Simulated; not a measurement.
The reference is PtSe2 in the CdI2 type structure (space group P-3m1, No. 164; layered).

```
PtSe2
1.0
    3.73915     0.00000     0.00000
   -1.86957     3.23820     0.00000
    0.00000     0.00000     4.62953
Pt Se
1 2
Direct
  0.00000   0.00000   0.00000
  0.66667   0.33333   0.27217
  0.33333   0.66667   0.72783
```

Cartesian axes are those of the cell as printed.

Calculations: PBEsol-D3(BJ) (plane waves to 420 eV, PAW, no spin-orbit coupling).

Base values:

The shortest interatomic distance comes out as 250.0 pm. The pressure is 0.0 GPa and the band gap is zero.

Now apply this change: a pure shear with ε_xy = ε_yx = 0.0065; the atoms relax in the strained cell.

Problem. How does this affect the energy relative to the base, shortest interatomic distance, pressure and band gap?

Solution. The energy goes up by 0.7 meV/atom; the shortest interatomic distance decreases by 0.6 pm, from 250.0 pm to 249.4 pm; the pressure (mean of the normal stresses, compression positive) is still 0.0 GPa; the band gap is still zero.

Without a gap, meshes like the base's 14×14×10 leave anisotropic stresses uncertain by several tenths of a GPa, and small strain energies with them. No phonon test of stability was made. All final runs are without spin polarisation.

The program is a first-principles code.
